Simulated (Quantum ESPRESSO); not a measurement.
# Several settings converged on P (Cm, 4 atoms in the cell)

```xyz
4
Lattice="1.6467 -5.2138 0.0000 1.6467 5.2138 0.0000 0.0000 0.0000 4.3581" Properties=species:S:1:pos:R:3 pbc="T T T"
P      1.6467     4.1533     4.0568
P      1.6467     1.0605     1.8278
P      1.6467    -1.0605     2.5303
P      1.6467    -4.1533     0.3513
```

Base method: PBE, PseudoDojo standard norm-conserving (PBE) pseudopotentials (plane waves; Quantum ESPRESSO 7.5).

Base settings: ecutwfc = 45 Ry; occupations = smearing; smearing = fd; degauss = 0.0036749 Ry; potentials = {P: P.upf}; K_POINTS = automatic 6 6 4 0 0 0; conv_thr = 1e-08 Ry; mixing_beta = 0.7.

The count of work is k-points × plane waves × bands × iterations; it is no time. 

**Shifted k-point meshes**

Only quantities that move along the ladder and can be compared are tabulated.

| K_POINTS | free energy less the last step's (meV/atom) | pressure (GPa) | largest difference of a force vector from the last step's (eV/Å) | count of work / last |
|---|---|---|---|---|
| automatic 2 2 2 1 1 1 | 219.05 | 5.72 | 0.862 | 0.0057 |
| automatic 3 3 3 1 1 1 | 32.54 | 3.21 | 0.184 | 0.019 |
| automatic 5 5 3 1 1 1 | -2.24 | 3.12 | 0.041 | 0.046 |
| automatic 14 14 10 1 1 1 | 0.00 | 3.07 | 0.000 | 1.0 |

Coarsest K_POINTS that holds the free energy within 5 meV/atom of the last step, with all finer ones: automatic 5 5 3 1 1 1, at 0.046 of the last step's count of work; the step before is off by 33 meV/atom.

Coarsest K_POINTS that holds the forces within 0.02 eV/Å: not settled: the last two steps still differ by 0.041 eV/Å, over half the tolerance, so the ladder does not show it.

Coarsest K_POINTS that holds the pressure within 1 GPa of the last step, with all finer ones: automatic 3 3 3 1 1 1, at 0.019 of the last step's count of work; the step before is off by 2.6 GPa.

**The k-point mesh at a smearing width of 0.3 eV**

In this ladder: degauss = 0.02205 Ry.

Only quantities that move along the ladder and can be compared are tabulated.

```tsv
K_POINTS	free energy less the last step's (meV/atom)	pressure (GPa)	largest difference of a force vector from the last step's (eV/Å)	count of work / last
automatic 4 4 3 0 0 0	24.49	3.05	0.060	0.032
automatic 5 5 4 0 0 0	5.98	3.04	0.010	0.062
automatic 8 8 6 0 0 0	0.23	2.90	0.003	0.21
automatic 14 14 10 0 0 0	0.00	2.91	0.000	1.0
```

Coarsest K_POINTS that holds the pressure within 0.1 GPa of the last step, with all finer ones: automatic 8 8 6 0 0 0, at 0.21 of the last step's count of work; the step before is off by 0.13 GPa.

Coarsest K_POINTS that holds the forces within 0.02 eV/Å of the last step, with all finer ones: automatic 5 5 4 0 0 0, at 0.062 of the last step's count of work; the step before is off by 0.060 eV/Å.

Coarsest K_POINTS that holds the free energy within 5 meV/atom of the last step, with all finer ones: automatic 8 8 6 0 0 0, at 0.21 of the last step's count of work; the step before is off by 6.0 meV/atom.

**The SCF threshold**

The mesh stays at the base's, so the ladder's end is converged at best in this setting alone.

Only quantities that move along the ladder and can be compared are tabulated.

```csv
conv_thr,free energy less the last step's (meV/atom),pressure (GPa),largest difference of a force vector from the last step's (eV/Å),count of work / last
0.0073 Ry,1.33,3.40,0.052,0.15
7.3e-05 Ry,0.00,3.11,0.006,0.38
1e-08 Ry,0.00,3.13,0.000,0.62
7.3e-14 Ry,0.00,3.14,0.000,1.0
```

Coarsest conv_thr that holds the pressure within 0.2 GPa of the last step, with all finer ones: 7.3e-05 Ry, at 0.38 of the last step's count of work; the step before is off by 0.27 GPa.

Coarsest conv_thr that holds the free energy within 1 meV/atom of the last step, with all finer ones: 7.3e-05 Ry, at 0.38 of the last step's count of work; the step before is off by 1.3 meV/atom.

Coarsest conv_thr that holds the forces within 0.01 eV/Å of the last step, with all finer ones: 7.3e-05 Ry, at 0.38 of the last step's count of work; the step before is off by 0.052 eV/Å.

On the base run: the starting cell has typed, rounded lattice constants, without a prior relaxation at this level. Its lattice was rescaled by up to half a per cent. One atom was moved a little off its site on purpose. In the base run, with a pressure of about 3 GPa the cell is away from its equilibrium volume at this level. Without a gap this mesh is coarse (it stands for a supercell whose shortest vector is 17 Å).
